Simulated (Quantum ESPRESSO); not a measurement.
Worked example: self-consistent single point of YCo2B2C (I4/mmm, 6 atoms in the cell) in Quantum ESPRESSO

Method of the run: PBEsol, SSSP 1.1.2 efficiency (PBE) pseudopotentials (plane waves; Quantum ESPRESSO 7.5).

This input was run:

```fortran
&CONTROL
  calculation = 'scf'
  prefix = 'yco2b2c'
  outdir = './work'
  pseudo_dir = './'
  verbosity = 'high'
  tprnfor = .true.
  tstress = .true.
/
&SYSTEM
  ibrav = 7
  celldm(1) = 6.6853219056
  celldm(3) = 2.931905294936
  nat = 6
  ntyp = 4
  ecutwfc = 50
  ecutrho = 400
  occupations = 'smearing'
  smearing = 'fd'
  degauss = 0.0073499
  nspin = 2
  starting_magnetization(2) = 0.176
  input_dft = 'pbesol'
/
&ELECTRONS
  conv_thr = 1e-10
  mixing_beta = 0.4
/
ATOMIC_SPECIES
Y     88.9058  Y_pbe_v1.uspp.F.UPF
Co    58.9332  Co_pbe_v1.2.uspp.F.UPF
B     10.8100  b_pbe_v1.4.uspp.F.UPF
C     12.0110  C.pbe-n-kjpaw_psl.1.0.0.UPF
ATOMIC_POSITIONS {angstrom}
Y     0.0000000000    0.0000000000    5.1861300000
Co   -1.7688600000    0.0000000000    2.5930650000
Co    0.0000000000    1.7688600000    2.5930650000
B     0.0000000000    0.0000000000    1.5088526622
B     0.0000000000    0.0000000000    8.8634073378
C     0.0000000000    0.0000000000    0.0000000000
K_POINTS {automatic}
7 7 7  0 0 0
```

The program printed (abridged):

```
     file C.pbe-n-kjpaw_psl.1.0.0.UPF: wavefunction(s)  2S 2P renormalized
     G-vector sticks info
     --------------------
     sticks:   dense  smooth     PW     G-vecs:    dense   smooth      PW
     Sum        2205    1109    341                59259    20945    3605

     bravais-lattice index     =            7
     lattice parameter (alat)  =       6.6853  a.u.
     unit-cell volume          =     438.0129 (a.u.)^3
     number of atoms/cell      =            6
     number of atomic types    =            4
     number of electrons       =        55.00
     number of Kohn-Sham states=           34
     kinetic-energy cutoff     =      50.0000  Ry
     charge density cutoff     =     400.0000  Ry
     scf convergence threshold =      1.0E-10
     mixing beta               =       0.4000
     number of iterations used =            8  plain     mixing
     Exchange-correlation= PBESOL
                           (   1   4  10   8   0   0   0)

     crystal axes: (cart. coord. in units of alat)
               a(1) = (   0.500000  -0.500000   1.465953 )
               a(2) = (   0.500000   0.500000   1.465953 )
               a(3) = (  -0.500000  -0.500000   1.465953 )

     reciprocal axes: (cart. coord. in units 2 pi/alat)
               b(1) = (  1.000000 -1.000000  0.000000 )
               b(2) = (  0.000000  1.000000  0.341075 )
               b(3) = ( -1.000000  0.000000  0.341075 )

     ./Y_pbe_v1.uspp.F.UPF
     Pseudo is Ultrasoft + core correction, Zval = 11.0
     Using radial grid of  885 points,  6 beta functions with:
     Q(r) pseudized with  6 coefficients,  rinner =    1.200   1.200   1.200
                                                       1.200   1.200

     ./Co_pbe_v1.2.uspp.F.UPF
     Pseudo is Ultrasoft + core correction, Zval = 17.0
     Using radial grid of  863 points,  6 beta functions with:
     Q(r) pseudized with  8 coefficients,  rinner =    1.200   1.200   1.200
   [... lines left out ...]

   Crystallographic axes

     site n.     atom                  positions (cryst. coord.)
         1        Y      tau(   1) = (  0.0000000  0.5000000  0.5000000  )
         2        Co     tau(   2) = ( -0.5000000  0.2500000  0.7500000  )
         3        Co     tau(   3) = ( -0.5000000  0.7500000  0.2500000  )
         4        B      tau(   4) = (  0.0000000  0.1454700  0.1454700  )
         5        B      tau(   5) = (  0.0000000  0.8545300  0.8545300  )
         6        C      tau(   6) = (  0.0000000  0.0000000  0.0000000  )

     number of k points=    40  Fermi-Dirac smearing, width (Ry)=  0.0073
                       cart. coord. in units 2pi/alat
        k(    1) = (   0.0000000   0.0000000   0.0000000), wk =   0.0029155
        k(    2) = (  -0.1428571   0.0000000   0.0487250), wk =   0.0233236
        k(    3) = (  -0.2857143   0.0000000   0.0974500), wk =   0.0233236
   [... 37 lines left out ...]

     Dense  grid:    59259 G-vectors     FFT dimensions: (  72,  72,  72)

     Smooth grid:    20945 G-vectors     FFT dimensions: (  50,  50,  50)

     Initial potential from superposition of free atoms

     starting charge      52.9949, renormalised to      55.0000

     negative rho (up, down):  2.251E-02 2.252E-02
     Self-consistent Calculation

     iteration #  1     ecut=    50.00 Ry     beta= 0.40
     Davidson diagonalization with overlap

---- Real-time Memory Report at c_bands before calling an iterative solver
           266 MiB given to the printing process from OS
           193 MiB allocation reported by mallinfo(arena+hblkhd)
------------------
     ethr =  1.00E-02,  avg # of iterations =  2.3

     negative rho (up, down):  2.143E-02 2.140E-02

     total energy              =    -703.14595504 Ry
     estimated scf accuracy    <      24.28718900 Ry

     total magnetization       =     3.00 Bohr mag/cell
     absolute magnetization    =     3.63 Bohr mag/cell

     iteration #  2     ecut=    50.00 Ry     beta= 0.40
     Davidson diagonalization with overlap

---- Real-time Memory Report at c_bands before calling an iterative solver
           403 MiB given to the printing process from OS
           224 MiB allocation reported by mallinfo(arena+hblkhd)
------------------
     ethr =  1.00E-02,  avg # of iterations =  3.4

   [... lines left out ...]

     total energy              =    -714.69463443 Ry
     estimated scf accuracy    <          6.2E-10 Ry

     total magnetization       =    -0.00 Bohr mag/cell
     absolute magnetization    =     0.00 Bohr mag/cell

     iteration # 23     ecut=    50.00 Ry     beta= 0.40
     Davidson diagonalization with overlap

---- Real-time Memory Report at c_bands before calling an iterative solver
           415 MiB given to the printing process from OS
           234 MiB allocation reported by mallinfo(arena+hblkhd)
------------------
     ethr =  1.14E-12,  avg # of iterations =  2.5

     negative rho (up, down):  2.196E-02 2.196E-02

     Magnetic moment per site  (integrated on atomic sphere of radius R)
     atom   1 (R=0.292)  charge=  7.8904  magn=  0.0000
     atom   2 (R=0.242)  charge= 14.6618  magn= -0.0001
     atom   3 (R=0.242)  charge= 14.6618  magn= -0.0001
     atom   4 (R=0.176)  charge=  0.8989  magn=  0.0000
     atom   5 (R=0.176)  charge=  0.8989  magn=  0.0000
     atom   6 (R=0.176)  charge=  1.8616  magn= -0.0000
     End of self-consistent calculation

 ------ SPIN UP ------------

          k = 0.0000 0.0000 0.0000 (  2631 PWs)   bands (ev):

   -80.5417 -80.5062 -43.9768 -43.9768 -43.8244 -43.8244 -43.7216 -43.6866
   -27.7266  -7.8426  -7.7022  -7.7022   0.8428   5.7803   5.7874   9.2918
    10.3587  10.3587  11.2235  12.2875  12.4672  12.4672  13.3283  13.5338
    13.5338  13.8368  14.0552  14.1179  14.1179  14.7917  15.1182  18.2274
    18.2507  19.7097

     occupation numbers
     1.0000   1.0000   1.0000   1.0000   1.0000   1.0000   1.0000   1.0000
     1.0000   1.0000   1.0000   1.0000   1.0000   1.0000   1.0000   1.0000
     1.0000   1.0000   1.0000   1.0000   1.0000   1.0000   0.9967   0.9751
     0.9751   0.6537   0.1754   0.1020   0.1020   0.0001   0.0000   0.0000
     0.0000   0.0000

          k =-0.1429 0.0000 0.0487 (  2632 PWs)   bands (ev):

   -80.5400 -80.5080 -43.9698 -43.9692 -43.8326 -43.8320 -43.7199 -43.6883
   -27.7206  -7.8320  -7.8105  -7.6886   1.0729   5.4937   6.2784   9.3727
     9.9938  10.2472  11.3657  11.9902  12.2516  12.3506  12.9749  13.2187
    13.2683  13.7606  13.9054  13.9202  14.8686  15.1171  15.2747  18.5021
    19.0571  19.3971

     occupation numbers
     1.0000   1.0000   1.0000   1.0000   1.0000   1.0000   1.0000   1.0000
     1.0000   1.0000   1.0000   1.0000   1.0000   1.0000   1.0000   1.0000
     1.0000   1.0000   1.0000   1.0000   1.0000   1.0000   0.9999   0.9989
     0.9982   0.8019   0.4874   0.4506   0.0001   0.0000   0.0000   0.0000
     0.0000   0.0000

   [... 38 blocks of this kind left out ...]

 ------ SPIN DOWN ----------

          k = 0.0000 0.0000 0.0000 (  2631 PWs)   bands (ev):

   -80.5419 -80.5064 -43.9769 -43.9769 -43.8245 -43.8245 -43.7217 -43.6868
   -27.7266  -7.8426  -7.7022  -7.7022   0.8427   5.7802   5.7874   9.2918
    10.3586  10.3586  11.2234  12.2874  12.4672  12.4672  13.3282  13.5337
    13.5337  13.8368  14.0551  14.1178  14.1178  14.7916  15.1182  18.2273
    18.2507  19.7097

     occupation numbers
     1.0000   1.0000   1.0000   1.0000   1.0000   1.0000   1.0000   1.0000
   [... lines left out ...]
     the Fermi energy is    13.9004 ev
!    total energy              =    -714.69463443 Ry
   [... lines left out ...]
      -> PAW xc energy AE      =     -10.13625718 Ry
      -> PAW xc energy PS      =       4.21021816 Ry
      -> total E_H with PAW    =     263.68921107 Ry
      -> total E_XC with PAW   =    -102.84347269 Ry

     total magnetization       =    -0.00 Bohr mag/cell
     absolute magnetization    =     0.00 Bohr mag/cell

     convergence has been achieved in  23 iterations

     negative rho (up, down):  2.196E-02 2.196E-02

     Forces acting on atoms (cartesian axes, Ry/au):

     atom    1 type  1   force =     0.00000000    0.00000000    0.00000000
     atom    2 type  2   force =    -0.00000000    0.00000000    0.00000000
     atom    3 type  2   force =     0.00000000   -0.00000000   -0.00000000
     atom    4 type  3   force =    -0.00000000    0.00000000    0.00698174
     atom    5 type  3   force =     0.00000000    0.00000000   -0.00698174
     atom    6 type  4   force =     0.00000000    0.00000000   -0.00000000

     Total force =     0.009874     Total SCF correction =     0.000003

     negative rho (up, down):  2.196E-02 2.196E-02
          total   stress  (Ry/bohr**3)                   (kbar)     P=      -78.21
  -0.00058312  -0.00000000  -0.00000000          -85.78       -0.00       -0.00
  -0.00000000  -0.00058312   0.00000000           -0.00      -85.78        0.00
  -0.00000000   0.00000000  -0.00042871           -0.00        0.00      -63.07

   JOB DONE.
```

The run converged in 23 iterations.

The starting cell comes from a database of computed structures (which also holds hypothetical and non-ambient phases and stackings), without a prior relaxation at this level. The starting moments vanished: the run ended non-magnetic, which need not be the lowest state. With a pressure of about -8 GPa the cell is away from its equilibrium volume at this level.

Cost on one core of a shared machine: roughly 4 min.
